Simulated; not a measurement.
NH2 on the 1x1 (100) surface of monoclinic HfO2 (cut with top plane 2 O), one in a 1x1 cell, energies for each (27.9 Å²). Energies are against NH3(g) − ½ H2(g), without zero-point or thermal terms; each row is named by its start. No converged result for: 4 more starts.

Host crystal: monoclinic HfO2, with a band gap (PBE, scalar-relativistic without spin-orbit coupling).

These are PBE (plane waves to 420 eV, PAW) values and carry that method's errors.

Slab: 27 atoms, 9.3 Å thick at the start under the adsorbate (thin: gaps and levels are the slab's own); k 4x4x1, smearing 0.01 eV, dipole-corrected; 12 atoms held, the rest relaxed; each run with such symmetry as its start has; spin-polarised, no spin-orbit, no U, no dispersion correction.

A negative adsorption energy means that the adsorbate is more stable on the surface than in its reference. Starts that drift may end in the same place. Heights count from the host atoms within 0.3 Å of the top one.

```
starting site                       E_ads (eV)  height (Å)  nearest host atom (Å)  bonded to  change of the vacuum step (eV)  lateral drift (Å)  moment (μB)
----------------------------------  ----------  ----------  ---------------------  ---------  ------------------------------  -----------------  -----------
hollow O-O-O                              1.22        0.71                Hf 2.25         Hf                           -1.55                1.0          1.0
hollow O-O-O over O at depth 6.8 Å        1.22        0.72                Hf 2.25         Hf                           -1.57                0.3          1.0
```
